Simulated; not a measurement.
Lu: thickness series

Consider Lu in the hcp (Mg type) structure (space group P6_3/mmc, No. 194; a = 3.504 Å, c = 5.452 Å). Axes: x lies along a and z along c of the hexagonal cell.

Free-standing slabs (1 atom(s) a layer) normal to the z axis with 15 Å of vacuum; in-plane cell held at bulk.

All numbers come from Kohn–Sham DFT with the r2SCAN functional, run with PAW and 500 eV plane waves, no spin-orbit coupling.

Notes on the quantities. layer's space group: with vacuum; excess energy per area of both faces: slab less bulk energy over the cell's area: twice a surface energy; uncertain by up to 0.1 J/m².

```json
[
 {"case": "1 layer", "thickness between the outermost nuclei": "–", "layer's space group": "P6/mmm (No. 191)", "excess energy per area of both faces": "–"},
 {"case": "2 layers", "thickness between the outermost nuclei": "2.63 Å", "layer's space group": "P-3m1 (No. 164)", "excess energy per area of both faces": "2.43 J/m²"},
 {"case": "3 layers", "thickness between the outermost nuclei": "5.45 Å", "layer's space group": "P-6m2 (No. 187)", "excess energy per area of both faces": "2.55 J/m²"},
 {"case": "4 layers", "thickness between the outermost nuclei": "8.17 Å", "layer's space group": "P-3m1 (No. 164)", "excess energy per area of both faces": "2.6 J/m²"},
 {"case": "5 layers", "thickness between the outermost nuclei": "10.92 Å", "layer's space group": "P-6m2 (No. 187)", "excess energy per area of both faces": "2.6 J/m²"},
 {"case": "6 layers", "thickness between the outermost nuclei": "13.64 Å", "layer's space group": "P-3m1 (No. 164)", "excess energy per area of both faces": "2.6 J/m²"},
 {"case": "7 layers", "thickness between the outermost nuclei": "16.37 Å", "layer's space group": "P-6m2 (No. 187)", "excess energy per area of both faces": "2.6 J/m²"}
]
```

Slab and bulk use different k-meshes, which limits the precision of the excess energy. Stability against distortions was not tested.
